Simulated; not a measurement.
A computed series for CdO: pressure series

The reference is CdO in the rock salt structure (space group Fm-3m, No. 225).

```cif
data_CdO
_chemical_formula_sum 'O1 Cd1'
_space_group_name_H-M_alt 'P 1'
_space_group_IT_number 1
_cell_length_a 3.37172
_cell_length_b 3.37172
_cell_length_c 3.37172
_cell_angle_alpha 60.000
_cell_angle_beta 60.000
_cell_angle_gamma 60.000
loop_
_space_group_symop_operation_xyz
  'x, y, z'
loop_
_atom_site_label
_atom_site_type_symbol
_atom_site_fract_x
_atom_site_fract_y
_atom_site_fract_z
_atom_site_occupancy
O1 O 0.00000 0.00000 0.00000 1
Cd1 Cd 0.50000 0.50000 0.50000 1
```

Cell and atoms are relaxed at each pressure.

Levels (PAW, earlier PAW set): PBE (420 eV, without spin-orbit coupling); r2SCAN (500 eV, no SOC).

The base cell above is that of PBE; each level relaxes its own structures.

```
case              volume per atom, PBE  volume per atom, r2SCAN
----------------  --------------------  -----------------------
pressure −2 GPa               13.78 Å³                 13.23 Å³
pressure −1 GPa               13.66 Å³                 13.14 Å³
pressure 3 GPa                13.25 Å³               (withheld)
pressure 7 GPa                12.90 Å³               (withheld)
pressure 15 GPa               12.32 Å³                 12.01 Å³
pressure 30 GPa               11.53 Å³               (withheld)
pressure 50 GPa               10.77 Å³               (withheld)
pressure 75 GPa               10.09 Å³                  9.97 Å³
pressure 100 GPa               9.58 Å³                  9.49 Å³
```

Task: Some entries are withheld; estimate them.

Result: 
- pressure 3 GPa, volume per atom, r2SCAN: 12.80 Å³
- pressure 7 GPa, volume per atom, r2SCAN: 12.50 Å³
- pressure 30 GPa, volume per atom, r2SCAN: 11.30 Å³
- pressure 50 GPa, volume per atom, r2SCAN: 10.61 Å³

PBE lies above r2SCAN in every row, by 0.09 Å³ to 0.55 Å³. They put the cases in the same order.

A case with no gap was solved on a k-mesh chosen for an insulator, which is coarse for it. Load acts through the strain it causes; cell and atoms are relaxed under it. Stability against distortions was not tested. Competing high-pressure phases were not computed. All final runs are without spin polarisation.
